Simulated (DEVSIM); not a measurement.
Device: TiN/AlN/n-Ge capacitor, at 300 K.

```tsv
layer (left to right)	material	thickness (nm)	Nd (cm⁻³)
1	AlN	24.0	-
2	Ge	4300	1.9e16
```

Metal gate on the left, work function 4.7 eV. Fixed charge at the semiconductor interface 0 cm⁻² (in units of +e); interface traps 8.2e10 cm⁻² eV⁻¹, uniform in energy, neutral level at 0.3 of the gap above the valence band.

This is a model device: material constants are rounded textbook-type values typed into the input, and sizes, dopings and lifetimes were drawn at random. Values at 300 K.

```csv
parameter,AlN,Ge
gap (eV),6.1,0.664
affinity (eV),1.9,4
permittivity,8.5,16
Nc (cm⁻³),-,1.04e19
Nv (cm⁻³),-,6e18
```

Model (solved in DEVSIM): 1D Poisson equation in equilibrium, Boltzmann statistics, complete ionisation; no quantum confinement or tunnelling. Metal contacts follow the ideal Schottky-Mott rule: no Fermi-level pinning, no interface dipoles.

The interface trap density was swept, all else fixed.

```json
[
 {"interface trap density (cm^-2 eV^-1)": "0", "minimum of the low-frequency capacitance (μF/cm²)": "0.0745", "flat-band voltage (V)": "0.54", "threshold voltage (band bending 2φF) (V)": "0.01"},
 {"interface trap density (cm^-2 eV^-1)": "1e10", "minimum of the low-frequency capacitance (μF/cm²)": "0.0754", "flat-band voltage (V)": "0.54", "threshold voltage (band bending 2φF) (V)": "0.01"},
 {"interface trap density (cm^-2 eV^-1)": "8.2e10", "minimum of the low-frequency capacitance (μF/cm²)": "0.0819", "flat-band voltage (V)": "0.55", "threshold voltage (band bending 2φF) (V)": "0.01"},
 {"interface trap density (cm^-2 eV^-1)": "1e11", "minimum of the low-frequency capacitance (μF/cm²)": "0.0834", "flat-band voltage (V)": "0.55", "threshold voltage (band bending 2φF) (V)": "0.01"},
 {"interface trap density (cm^-2 eV^-1)": "3e11", "minimum of the low-frequency capacitance (μF/cm²)": "0.0995", "flat-band voltage (V)": "0.58", "threshold voltage (band bending 2φF) (V)": "0.00"},
 {"interface trap density (cm^-2 eV^-1)": "1e12", "minimum of the low-frequency capacitance (μF/cm²)": "0.142", "flat-band voltage (V)": "0.69", "threshold voltage (band bending 2φF) (V)": "-0.02"},
 {"interface trap density (cm^-2 eV^-1)": "2e12", "minimum of the low-frequency capacitance (μF/cm²)": "0.179", "flat-band voltage (V)": "0.85", "threshold voltage (band bending 2φF) (V)": "-0.04"}
]
```

From the first row to the last the minimum of the low-frequency capacitance goes from 0.0745 to 0.179. From the first row to the last the flat-band voltage goes from 0.54 to 0.85.
